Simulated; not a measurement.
Sn_Si in alpha quartz (start: the Si site; 243-site cell, Γ-point sampling). These are PBE, PAW (plane waves to 420 eV) values and carry that method's errors. Total energies of the localised charge states, counted from that of charge 0, and their image corrections (point charge with alignment); the host's valence-band maximum lies at 1.990 eV on the cells' energy zero and its gap is 5.68 eV.

| charge | moment (μB) | E − E(first) (eV) | correction (eV) |
|---|---|---|---|
| 0 | not spin-polarised | 0.000 | 0.000 |
| −1 | 1.0 | 6.338 | 0.215 |

Question: Derive the transition levels above the valence-band maximum and say which of them are thermodynamic.

Answer: A level is the Fermi energy at which two charges have equal formation energy: ε(q/q′) = [E(q′) + corr(q′) − E(q) − corr(q)] / (q − q′) − E_VBM.
ε(0/−1) = [(6.338 + 0.215) − (0.000 + 0.000)] / 1 − 1.990 = 4.56 eV
Thermodynamic levels at least 0.1 eV inside the gap: (0/−1) at 4.56 eV. They hold to tenths of an eV in this cell. Charges with a result: +1, 0, −1. Others weren't obtained, and one of them could lie lower, also by skipping a charge. At charge +1 the carrier sat in host band states, shallow at most. Flagged in the runs: a host whose relaxation on this sampling wasn't shown to rest, a strain field that reaches the edge of the cell, zone-centre sampling.
